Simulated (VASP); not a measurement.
**CaF2: transverse stress against strain**

CaF2 (fluorite, Fm-3m, 13.516 Å³/atom and stress up to 0.27 GPa in the relaxed cell, cube axes along x, y and z) under a strain ε along a cube axis (axis z), the other axes held. r2SCAN in VASP (plane waves, PAW), 600 eV, 10×10×10 Γ-centred mesh, Gaussian smearing 0.05 eV; ions are relaxed, or left where forces stay under 0.02 eV/Å, within the symmetry of each cell. Stress is positive for a compressed cell.

Here s stands for strain and y for stress xx.

```
strain (%)  stress xx (GPa)
----------  ---------------
-3.00                     ?
-1.50                  0.53
-1.00                  0.25
-0.50                 -0.01
0.00                  -0.27
0.50                  -0.51
1.00                  -0.75
1.50                  -0.96
```

Taking a straight line for y over the 7 complete rows: Means: s 0, y -0.246. About the means, the sum of products is -3.4850 and the sum of squares of s is 7.0000; the slope is their ratio. Least squares gives y = -0.246 - 0.4979·s. Residuals (row less fit): 0.029, -0.002, -0.013, -0.024, -0.015, -0.006, 0.033; standard error 0.024 (degrees of freedom: 5). The slope gives the elastic constant C12 = 49.8 ± 0.9 GPa (± standard error of the fit, which holds the terms cut off).

Task: What does the fit predict for y at s = -3.00, and how far is the calculated value from it?

Result: y = -0.246 - 0.4979 × (-3.0) = 1.248 GPa. The calculation gives 1.41 GPa, 0.162 GPa above the prediction (6.8 % of the range of y in the table). The row lies outside the fitted rows, so this is an extrapolation. From the scatter of the fitted rows alone, a prediction at this place has a standard error of 0.038 GPa, so the miss is 4.3 times that.

A polynomial of degree 2 through the 12 other runs of the series gives 1.41 there, so most of the miss is curvature that the fit leaves out. Rows are the converged runs of the series near zero and its far end, less any whose ions stayed unrelaxed beside relaxed ones; series whose fitted rows scatter by over a few per cent of the range, as at a crossing or softening among them, aren't shown in this form. Most that stay on the fit to the last digits aren't either.
